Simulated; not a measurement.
The reference is SnTe in the rock salt structure (space group Fm-3m, No. 225; a = 6.4093 Å). Axes: x, y, z lie along the cube axes.

Level of theory: PBE, PAW, 420 eV (without spin-orbit coupling).

Base values:

The band gap is 0.05 eV.

Now apply this change: biaxial strain +1.50 %, plane normal [001], relaxed out of plane (Cartesian); in-plane vectors clamped, the third vector and the atoms free.

Question: Estimate the effect on the energy relative to the base and band gap.

Answer: The energy grows by 5.1 meV/atom; the band gap grows by 0.07 eV (0.05 eV → 0.12 eV).

Spin-orbit coupling, missing from the scalar runs, can matter with Te. No phonon test of stability was made. A zero or small gap of SnTe can be the functional's error rather than a property of the material.
